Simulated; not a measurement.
## Energy of PdGe2 (space group No. 70) less that of PdGe2 (space group No. 225), by level of theory

Both crystals are hypothetical: PdGe2 set in the C54 (TiSi2) type (No. 70) and in the fluorite type (No. 225). No measured value is used here.

```json
[
 {"level (code)": "PBE", "value (meV/atom)": "140"},
 {"level (code)": "PBEsol", "value (meV/atom)": "141"},
 {"level (code)": "PBE-D3(BJ)", "value (meV/atom)": "(withheld)"}
]
```

### Question
What belongs in the gaps?

### Answer

- PBE-D3(BJ), value (meV/atom): 104

Each level is taken at its own relaxed cell. The program's density-functional and Hartree–Fock values are scalar-relativistic unless marked +SOC, with PAW data made under PBE.
